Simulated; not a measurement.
Functionals compared on NH2 on the 1x1 (101) surface of anatase TiO2 (cut with top plane O), one in a 2x1 cell, started at the site 'over Ti at depth 0.9 Å', in the program (plane waves, PAW). The structure was relaxed with PBE; the other rows are single points on it, each with its references at the same level. Cutoff 420 eV (500 eV for r2SCAN). The points keep PBE's geometry, so the relaxation of a polaron and the settling of charge on one site are left out. HSE06 used the coarser mesh 2x3x1.

Host crystal: anatase TiO2, with a band gap (PBE, scalar-relativistic without spin-orbit coupling).

Slab: 39 atoms, 9.4 Å thick at the start under the adsorbate (thin: gaps and levels are the slab's own); k 3x4x1, smearing 0.01 eV, dipole-corrected; 14 atoms held, the rest relaxed; no symmetry held; spin-polarised, ending with about 1.0 μB a cell; orders that need a larger cell were not tried, no spin-orbit, no U, no dispersion correction. It is one chosen start, not shown to be the lowest state of the adsorbate. These notes are the PBE run's. RPBE: The program's check for a lower electronic state was not made. r2SCAN: The program's check for a lower electronic state was not made. HSE06: The program's check for a lower electronic state was not made. Adsorption energies are against NH3(g) − ½ H2(g). A negative adsorption energy means that the adsorbate is more stable on the surface than in its reference.

A dash marks a value that is undefined for that row or was read on another mesh.

```json
[
 {"functional": "PBE", "adsorption energy (eV)": "1.99", "gap of the slab on its k-mesh (eV)": "1.35", "highest filled level below the top vacuum level (eV)": "5.81", "magnetic moment of the cell (μB)": "1.00"},
 {"functional": "RPBE", "adsorption energy (eV)": "2.09", "gap of the slab on its k-mesh (eV)": "1.39", "highest filled level below the top vacuum level (eV)": "5.70", "magnetic moment of the cell (μB)": "1.00"},
 {"functional": "r2SCAN", "adsorption energy (eV)": "1.70", "gap of the slab on its k-mesh (eV)": "2.15", "highest filled level below the top vacuum level (eV)": "5.95", "magnetic moment of the cell (μB)": "1.00"},
 {"functional": "HSE06", "adsorption energy (eV)": "1.96", "gap of the slab on its k-mesh (eV)": "–", "highest filled level below the top vacuum level (eV)": "–", "magnetic moment of the cell (μB)": "1.00"}
]
```

The program is a code for electronic structure.
